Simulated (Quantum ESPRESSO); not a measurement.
Output of a Quantum ESPRESSO run (abridged):

```
     G-vector sticks info
     --------------------
     sticks:   dense  smooth     PW     G-vecs:    dense   smooth      PW
     Sum        3121    1555    431               181979    64287    9371

     bravais-lattice index     =          -12
     lattice parameter (alat)  =      10.1518  a.u.
     unit-cell volume          =    1346.5518 (a.u.)^3
     number of atoms/cell      =           16
     number of atomic types    =            3
     number of electrons       =       139.00
     number of Kohn-Sham states=           84
     kinetic-energy cutoff     =      50.0000  Ry
     charge density cutoff     =     400.0000  Ry
     scf convergence threshold =      1.0E-10
     mixing beta               =       0.4000
     number of iterations used =            8  plain     mixing
     Exchange-correlation=  SLA  PZ   NOGX NOGC
                           (   1   1   0   0   0   0   0)

     crystal axes: (cart. coord. in units of alat)
               a(1) = (   1.000000   0.000000   0.000000 )
               a(2) = (   0.000000   0.949697   0.000000 )
               a(3) = (  -0.100048   0.000000   1.355233 )

     reciprocal axes: (cart. coord. in units 2 pi/alat)
               b(1) = (  1.000000 -0.000000  0.073823 )
               b(2) = (  0.000000  1.052967 -0.000000 )
               b(3) = (  0.000000  0.000000  0.737881 )

     ./cr_lda_v1.5.uspp.F.UPF
     Pseudo is Ultrasoft + core correction, Zval = 14.0
     Using radial grid of  857 points,  6 beta functions with:
     Q(r) pseudized with  8 coefficients,  rinner =    0.950   0.950   0.950
                                                       0.950   0.950

     ./o_lda_v1.2.uspp.F.UPF
     Pseudo is Ultrasoft + core correction, Zval =  6.0
     Using radial grid of  737 points,  5 beta functions with:
     Q(r) pseudized with  8 coefficients,  rinner =    0.900   0.900   0.900
   [... lines left out ...]
        14        F      tau(  14) = (   0.1722790   0.2922029   0.2560305  )
        15        F      tau(  15) = (   0.6717730   0.1799297   0.2570605  )
        16        F      tau(  16) = (   0.2281794   0.1799297   1.0981721  )

     number of k points=     8  Fermi-Dirac smearing, width (Ry)=  0.0007
                       cart. coord. in units 2pi/alat
        k(    1) = (   0.0000000   0.0000000   0.0000000), wk =   0.0555556
        k(    2) = (   0.0000000   0.0000000  -0.3689404), wk =   0.0555556
        k(    3) = (   0.0000000   0.3509890   0.0000000), wk =   0.1111111
        k(    4) = (   0.0000000   0.3509890  -0.3689404), wk =   0.1111111
        k(    5) = (   0.3333333   0.0000000   0.0246077), wk =   0.1111111
        k(    6) = (   0.3333333   0.0000000  -0.3443326), wk =   0.1111111
        k(    7) = (   0.3333333   0.3509890   0.0246077), wk =   0.2222222
        k(    8) = (   0.3333333   0.3509890  -0.3443326), wk =   0.2222222

     Dense  grid:   181979 G-vectors     FFT dimensions: (  72,  64,  90)

     Smooth grid:    64287 G-vectors     FFT dimensions: (  45,  45,  64)

     Initial potential from superposition of free atoms

     starting charge     134.9999, renormalised to     139.0000

     negative rho (up, down):  1.410E-03 9.045E-04
     Self-consistent Calculation

     iteration #  1     ecut=    50.00 Ry     beta= 0.40
     Davidson diagonalization with overlap
     ethr =  1.00E-02,  avg # of iterations =  2.0

     negative rho (up, down):  0.000E+00 3.535E-03

     total energy              =   -1268.53920809 Ry
     estimated scf accuracy    <       2.25764091 Ry

     total magnetization       =    11.00 Bohr mag/cell
     absolute magnetization    =    11.22 Bohr mag/cell

     iteration #  2     ecut=    50.00 Ry     beta= 0.40
     Davidson diagonalization with overlap
     ethr =  1.62E-03,  avg # of iterations =  2.2

     negative rho (up, down):  0.000E+00 3.862E-03

     total energy              =   -1268.34513535 Ry
     estimated scf accuracy    <       5.76866225 Ry

     total magnetization       =    11.00 Bohr mag/cell
     absolute magnetization    =    12.39 Bohr mag/cell

     iteration #  3     ecut=    50.00 Ry     beta= 0.40
     Davidson diagonalization with overlap
     ethr =  1.62E-03,  avg # of iterations =  2.0

   [... lines left out ...]
     ethr =  1.62E-13,  avg # of iterations =  2.0

     negative rho (up, down):  0.000E+00 1.376E-02

     Magnetic moment per site  (integrated on atomic sphere of radius R)
     atom   1 (R=0.142)  charge= 10.4583  magn=  2.3154
     atom   2 (R=0.142)  charge= 10.4583  magn=  2.3154
     atom   3 (R=0.142)  charge= 10.4282  magn=  2.0753
     atom   4 (R=0.142)  charge= 10.4282  magn=  2.0753
     atom   5 (R=0.142)  charge=  4.9976  magn= -0.2303
     atom   6 (R=0.148)  charge=  6.3478  magn=  0.0188
     atom   7 (R=0.148)  charge=  6.3416  magn=  0.0250
     atom   8 (R=0.148)  charge=  6.3519  magn=  0.0259
     atom   9 (R=0.148)  charge=  6.3441  magn=  0.0231
     atom  10 (R=0.148)  charge=  6.3441  magn=  0.0231
     atom  11 (R=0.148)  charge=  6.3439  magn=  0.0229
     atom  12 (R=0.148)  charge=  6.3439  magn=  0.0229
     atom  13 (R=0.148)  charge=  6.3450  magn=  0.0261
     atom  14 (R=0.148)  charge=  6.3450  magn=  0.0261
     atom  15 (R=0.148)  charge=  6.3452  magn=  0.0278
     atom  16 (R=0.148)  charge=  6.3452  magn=  0.0278
     End of self-consistent calculation

 ------ SPIN UP ------------

          k = 0.0000 0.0000 0.0000 (  8051 PWs)   bands (ev):

   -68.4640 -68.4632 -68.2530 -68.2522 -40.2004 -40.1991 -40.0827 -40.0584
   -40.0348 -40.0334 -39.9266 -39.9174 -39.9095 -39.9004 -39.8922 -39.8827
   -18.9401 -18.6645 -18.4122 -18.2804 -18.2682 -18.2408 -18.1956 -18.1807
   -18.1233 -18.1019 -17.8720 -12.4539  -2.8420  -2.8153  -2.6153  -2.4685
    -2.4392  -2.0384  -1.8124  -1.6033  -1.5696  -1.5597  -1.4394  -1.3832
    -1.2204  -1.1240  -1.0639  -0.4025  -0.3401  -0.2987   0.0175   0.0715
     0.0793   0.1164   0.3692   0.4489   0.4950   0.7121   0.8074   0.8119
     0.8192   0.9110   0.9766   1.0619   1.1260   1.2983   1.9010   2.0299
     3.1877   3.2201   3.2973   3.3024   3.6786   3.9655   4.0441   4.1106
     4.1977   4.3827   4.4716   4.9535   5.1281   5.2313   5.4689   6.0249
     6.3955   7.1477   7.1502   7.6487

          k = 0.0000 0.0000-0.3689 (  8002 PWs)   bands (ev):

   -68.4638 -68.4635 -68.2526 -68.2526 -40.2001 -40.1994 -40.0746 -40.0664
   -40.0343 -40.0340 -39.9205 -39.9203 -39.9044 -39.9042 -39.8898 -39.8896
   -18.8218 -18.7928 -18.3598 -18.3210 -18.2699 -18.2592 -18.1653 -18.1616
   -18.1284 -18.1284 -17.8725 -12.4707  -2.7767  -2.7606  -2.4549  -2.4518
    -2.1085  -2.0367  -1.7283  -1.7239  -1.5549  -1.4529  -1.4395  -1.3351
    -1.2939  -0.9913  -0.9842  -0.9654  -0.8737  -0.4735   0.0922   0.1467
     0.2742   0.3055   0.3147   0.3200   0.5336   0.5497   0.7666   0.7683
     0.8138   0.8233   0.9528   0.9752   1.0649   1.1452   1.8535   1.8842
     3.2229   3.2291   3.7069   3.7090   3.8725   3.8759   4.0135   4.2544
     4.3483   4.3570   4.5564   4.7633   5.1493   5.1742   5.7960   5.8556
     6.6673   6.9273   7.1502   7.1512

   [... 6 blocks of this kind left out ...]

 ------ SPIN DOWN ----------

          k = 0.0000 0.0000 0.0000 (  8051 PWs)   bands (ev):

   -65.7242 -65.7233 -65.2059 -65.2049 -37.6177 -37.6162 -37.5298 -37.4965
   -37.2597 -37.2582 -37.0079 -36.9937 -36.9669 -36.9631 -36.9560 -36.9344
   -18.8565 -18.5839 -18.3392 -18.2081 -18.1820 -18.1687 -18.1084 -18.0953
   [... lines left out ...]
     the Fermi energy is     4.6565 ev
!    total energy              =   -1269.29231178 Ry
     total magnetization       =    11.00 Bohr mag/cell
     absolute magnetization    =    11.85 Bohr mag/cell
   [... lines left out ...]
     atom    5 type  2   force =     0.00000000   -0.04792313    0.00000000
     atom    6 type  3   force =     0.00000000    0.02350944    0.00000000
     atom    7 type  3   force =     0.00000000    0.01776844    0.00000000
     atom    8 type  3   force =     0.00000000   -0.02057171    0.00000000
     atom    9 type  3   force =     0.01129377   -0.00842803    0.01109807
     atom   10 type  3   force =    -0.01129377   -0.00842803   -0.01109807
     atom   11 type  3   force =    -0.00836721    0.00969369   -0.01143943
     atom   12 type  3   force =     0.00836721    0.00969369    0.01143943
     atom   13 type  3   force =    -0.00838891   -0.00947772   -0.01482359
     atom   14 type  3   force =     0.00838891   -0.00947772    0.01482359
     atom   15 type  3   force =     0.00807858    0.00927965    0.01405596
     atom   16 type  3   force =    -0.00807858    0.00927965   -0.01405596

     Total force =     0.116661     Total SCF correction =     0.000012

     negative rho (up, down):  0.000E+00 1.376E-02
          total   stress  (Ry/bohr**3)                   (kbar)     P=     -144.03
  -0.00091906   0.00000000   0.00002640         -135.20        0.00        3.88
   0.00000000  -0.00093167   0.00000000            0.00     -137.05        0.00
   0.00002640   0.00000000  -0.00108655            3.88        0.00     -159.84

   JOB DONE.
```

What input produced this log?

Other spellings and defaults could give the same log, and not every line can be read from it. The input that was run (DFT, LDA (PZ), plane waves, GBRV 1.5 ultrasoft (LDA) pseudopotentials):

```fortran
&CONTROL
  calculation = 'scf',
  outdir = './out',
  pseudo_dir = './',
  tprnfor = .true.,
  tstress = .true.,
/
&SYSTEM
  ibrav = -12,
  celldm(1) = 10.1517599196,
  celldm(2) = 0.949697323942,
  celldm(3) = 1.358920512935,
  celldm(5) = -0.073622888788,
  nat = 16,
  ntyp = 3,
  ecutwfc = 50,
  ecutrho = 400,
  occupations = 'smearing',
  smearing = 'fd',
  degauss = 0.000734986,
  nspin = 2,
  starting_magnetization(1) = 0.214,
/
&ELECTRONS
  conv_thr = 1e-10,
  mixing_beta = 0.4,
/
ATOMIC_SPECIES
Cr    51.9961  cr_lda_v1.5.uspp.F.UPF
O     15.9990  o_lda_v1.2.uspp.F.UPF
F     18.9984  f_lda_v1.4.uspp.F.UPF
ATOMIC_POSITIONS {angstrom}
Cr   -0.1328403958    5.0953706505    1.8219974087
Cr    4.9674563958    5.0953706505    5.4584205913
Cr    2.5575215059    2.5628633290    1.7438057194
Cr    2.2770944941    2.5628633290    5.5366122806
O     2.6860400000    3.1649836660    0.0000000000
F     0.0000000000    4.4425889430    0.0000000000
F     2.4173080000    2.0022720510    3.6402090000
F    -0.2687320000    0.6346701400    3.6402090000
F     3.3429651291    4.1206111895    5.0323705300
F     1.4916508709    4.1206111895    2.2480474700
F     4.1790981306    3.5208887220    2.2544542379
F     0.6555178694    3.5208887220    5.0259637621
F     3.9091194445    1.5697372080    5.9050014314
F     0.9254965555    1.5697372080    1.3754165686
F     3.6088180885    0.9665965010    1.3809496862
F     1.2257979115    0.9665965010    5.8994683138
K_POINTS {automatic}
3 3 2  0 0 0
```

The starting cell comes from a database of computed structures (which also holds hypothetical and non-ambient phases and stackings), without a prior relaxation at this level. The magnetic order is the one reached from the typed start; others were not searched systematically. With a pressure of about -14 GPa the cell is away from its equilibrium volume at this level. Forces in this geometry exceed 1 eV/Å.
